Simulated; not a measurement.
The reference is ZrSe2 in the CdI2 type structure (space group P-3m1, No. 164; a = 3.660 Å, c = 5.841 Å; layered, stacked along the Cartesian z axis; relaxed with 0.1 eV smearing). Axes: x lies along a and z along c of the hexagonal cell.

Calculations: PBEsol-D3(BJ) (PAW, no SOC).

Base values:

| Property | Value |
|---|---|
| Volume per atom | 22.59 Å³ |

One thing is altered: tensile biaxial strain of 3.21 % in the plane normal to [001], as in epitaxy on a mismatched substrate; the out-of-plane cell vector and the atoms relax.

How does this affect the volume per atom?

The volume per atom increases by 1.15 Å³, from 22.59 Å³ to 23.74 Å³.

Whether these cells are dynamically stable was not tested. The final runs are not spin-polarised.
